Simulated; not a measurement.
A user runs the unnamed code on CrI3 (R-3, 8 atoms in the cell) and asks whether the run is sound. The aim is a self-consistent single point with DFT, PBE, plane waves, default PAW files.

Cell that was meant: a = 7.1984 Å, b = 7.1984 Å, c = 7.1984 Å, α = 54.83°, β = 54.83°, γ = 54.83°.

Part of the input:

Unnamed-code input:
```yaml
# CrI3
crystal:
  lattice:
    - [6.263616, 3.616301, 11.520906]
    - [-6.263616, 3.616301, 11.520906]
    - [0.000000, -7.232602, 11.520906]
  atoms:
    - { symbol: Cr, position: [0.333330, 0.333330, 0.333330], spin: 3.0 }
    - { symbol: Cr, position: [0.666670, 0.666670, 0.666670], spin: 3.0 }
    - { symbol: I, position: [0.088000, 0.755000, 0.421000] }
    - { symbol: I, position: [0.421000, 0.088000, 0.755000] }
    - { symbol: I, position: [0.755000, 0.421000, 0.088000] }
    - { symbol: I, position: [0.912000, 0.245000, 0.579000] }
    - { symbol: I, position: [0.579000, 0.912000, 0.245000] }
    - { symbol: I, position: [0.245000, 0.579000, 0.912000] }
kpoints:
  mp_grid: { grid: [3, 3, 3] }
hamiltonian:
```

Output, abridged:

```
WARN basis.ecutwfc = 420 eV, the default
WARN dft: RAYON_NUM_THREADS=1 ignored (pool sized by the plan → 1); use --threads N
   [... lines left out ...]
k-points: 6 of 27
Initial density: superposition of atomic densities (chi_scale 0.1, normalization cell, long waves kept (reshape's long-wave potential 0.31 eV rms)), built for …
Starting moments: Σ|m| = 6 μB on 2 of 8 sites
Initial wavefunctions: pseudopotential atomic-orbital guess
Eigensolver: davidson (1 slots, spin channels one after the other)
Functional: x = pbe(κ = 0.804, μ = 0.2195149727645171), c = pbe(β = 0.06672455060314922)
SCF iter   1: F=—  HF=-51822.824129 eV  |F-HF|=—  |Δ(HF+E_count)|=         —  Δρ=3.66e-2 (↑3.66e-2 ↓1.78e-2)  dr2=7.77e0  dr2_m=1.03e1  M=9.989 μB ∫|m|=11.461 μB  β_m=0.30  ethr=3.10e-3  ⟨swp⟩=7.2  Hψ=3730  notcnv=0  defer=6
Mixer restart at iter 1: flushing history
all-band conjugate gradients solve this SCF's bands
preconditioner: auto → Resta (q_TF=auto, 1.802 Å⁻¹)
   [... lines left out ...]
SCF iter  21: F=—  HF=-51819.459314 eV  |F-HF|=—  |Δ(HF+E_count)|=   2.80e-9  S|Δr|=    0.00e0  Δρ=2.45e-6 (↑2.45e-6 ↓5.00e-7)  dr2=1.78e-7  dr2_m=2.22e-8  M=6.000 μB ∫|m|=14.955 μB  β_m=0.91  ethr=1.50e-9  ⟨swp⟩=2.4  Hψ=1175  notcnv=0  defer=71
SCF iter  22: F=-51819.459314 eV  HF=-51819.459314 eV  |F-HF|=2.51e-9  |Δ(HF+E_count)|=   1.91e-9  S|Δr|=    0.00e0  Δρ=7.59e-7 (↑7.59e-7 ↓2.62e-7)  dr2=1.11e-8  dr2_m=2.32e-9  M=6.000 μB ∫|m|=14.956 μB  ethr=7.69e-11  ⟨swp⟩=16.3  Hψ=4650  notcnv=0
SCF 1 converged in 22 iterations: F = -51819.459314 eV  dr2 = 1.11e-8
Stability not checked (fill_not_monotonic)
Magnetization: 6.0000 μB (68.0000 up, 62.0000 down)
Absolute magnetization: 14.9619 μB (∫|ρ↑−ρ↓|, with the PAW one-centre terms)
Spin contamination: 4.3916 ħ² per cell (⟨S²⟩ above its minimum at these occupations)
Per-site moments (μB) at R_I (Å): [(5.141041573871454, 2.1316487130391093), (5.141041573871456, 2.13164871303911), (-0.7237783186614678, 2.13164871303911), (-0.7237783186614676, 2.13164871303911), (-0.7237783186614672, 2.13164871303911), [...]
   [... lines left out ...]
Free energy (F): -51819.459314 eV
Fermi energy:    -4.010928 eV
   [... lines left out ...]
  atom   8  I      0.12176120     0.00177760     0.18402759
--- Stress (GPa, compression-positive) ---
       -0.293775      -0.000000      -0.000000
        0.000000      -0.293775       0.000000
       -0.000000       0.000000      -0.367625
  P = ⅓ Tr σ = -0.3184 GPa (-3.184 kbar)
  The stress holds the Pulay correction. Without it, at fixed plane waves, as pw.x and ABINIT print it: P = -0.3218 GPa
```

### Question
Can these results be used? Check the input.

### Answer
The run is not sound. The fault is this: lattice typed in bohr, read as angstrom. Bohr and ångström differ by a factor of 1.89; the cell that the program reads is then far too large or far too small. To fix it, give the lengths in the unit that the key or card expects. The run converged in 22 iterations without an error; against the sound input the free energy rises by 1.99 eV/atom, the pressure goes from 3.65 to -0.32 GPa, the largest force goes from 0.774 to 0.221 eV/Å and the size of the net moment stays at 0.75 μB/atom, though the site moments change: Cr goes from 2.97 to 5.14 μB and I from -0.06 to -0.72 μB. The stretched cell's magnetic state was not checked for stability and may not be its lowest, so its energy is only a rough guide.

The sound input it was made from differs as follows (other fixes are possible):
```diff
-    - [6.263616, 3.616301, 11.520906]
-    - [-6.263616, 3.616301, 11.520906]
-    - [0.000000, -7.232602, 11.520906]
+    - [3.314563, 1.913664, 6.096601]
+    - [-3.314563, 1.913664, 6.096601]
+    - [0.000000, -3.827328, 6.096601]
```

With that input, the run converged in 12 iterations: free energy E − TS (on the zero of these files) -51835.3645 eV; pressure 3.65 GPa; largest force (vector length) 0.774 eV/Å; size of the cell's spin moment 6.00 μB (DFT, PBE, plane waves, default PAW files).

On the sound input: the starting cell was generated: these elements placed on a structure prototype, without a prior relaxation; it need not be a known phase or ordering of this composition. Its lattice was rescaled by a random factor within 2.5 % of one. The magnetic order is the one reached from the typed start; others were not searched systematically. With a pressure of about 4 GPa the cell is away from its equilibrium volume at this level. The unnamed code's pressure includes its estimate of the finite-basis (Pulay) stress.
